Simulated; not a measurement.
# Point defect Na on the B site (Na_B) in zinc-blende BN

Level of theory: PBE, PAW (plane waves to 420 eV). The supercell holds 64 host sites (2×2×2 repeats of a cell of 8 atoms), with a 2×2×2 shifted k-point sampling for the final energies. Site at the start: the B site. Finite-size correction: monopole term and site-potential alignment. Dielectric constants: PBE linear response of the host. Host gap at this level: 4.46 eV. A cell of this size leaves errors of a few tenths of an eV. The semilocal functional narrows the gap, so deep levels can fall outside it. Spin–orbit coupling is left out. Each state is the lowest found from its start.

Charges with a result: +1, 0, −1, −2. Others weren't obtained, and one of them could lie lower, also by skipping a charge.

| charge | moment (μB) | largest move off a lattice site (Å) | image correction with alignment (eV) | above the lowest spin state (eV) |
|---|---|---|---|---|
| +1† | 2.0 | 0.36 | 0.34 | 0.00 |
| 0† | 2.0 | 0.33 | 0.00 | 0.00 |
| 0† | not spin-polarised | 0.33 | 0.00 | 0.29 |
| −1† | 1.0 | 0.32 | 0.25 | 0.00 |
| −2 | not spin-polarised | 0.32 | 1.11 | 0.00 |

† Not settled in this cell, so no level is given: charge +1: a level filled in part; charge 0: a level filled in part; charge −1: a level filled in part.

Starting moments that weren't kept: charge +1 began with 1 μB and ended with 2.0. With its odd number of electrons, whole fillings would give an odd moment, so the 2.0 μB comes from levels filled in part and isn't the spin of a localised state. No start at 3 μB was run, so a higher spin could lie lower.

Flagged in the runs: a doubtful potential alignment.
